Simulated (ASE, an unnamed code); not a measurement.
One thermal frame of Si2Ni, cell Si64Ni32, first heated far above this temperature, then brought to it [in the CHGNet run: it was liquid; mean temperature 1352 K (target 1370 K); density 4.25 g/cm³, volume +13 % from the start crystal's; mean pressure -0.7 GPa against a target of 0], 1370 K, computed in the unnamed code (plane waves, PAW) at several levels on the same positions and k-sampling (one point, (1/4, 1/4, 1/4)); no spin polarisation or spin-orbit coupling.

The frame comes from MD with CHGNet (ASE). The base level is PBE (cutoff 420 eV), whose static pressure on this k-sampling is 1.0 GPa. On the run's last frame a denser k-mesh moved the forces by 0.054 eV/Å rms, the static pressure by 0.06 GPa and the free energy by 4 meV/atom, which is about how far such values are converged. That check is the base level's. Differences between levels on one k-sampling err less than the absolute values. Cutoffs of the other levels: 500 eV for r2SCAN, the files' default (420 eV for most) otherwise. Volume per atom 14.97 Å³.

```json
[
 {"level": "PBE", "static pressure less the base's (GPa)": "0", "rms force change from the base (eV/Å)": "0", "cost": "(base)"},
 {"level": "r2SCAN", "static pressure less the base's (GPa)": "[?]", "rms force change from the base (eV/Å)": "[?]", "cost": "very roughly 4 core-minutes"}
]
```

### Question
What belongs in the gaps?

### Answer

- r2SCAN, static pressure less the base's (GPa): -3.0
- r2SCAN, rms force change from the base (eV/Å): 0.10

The unnamed code is a first-principles code.
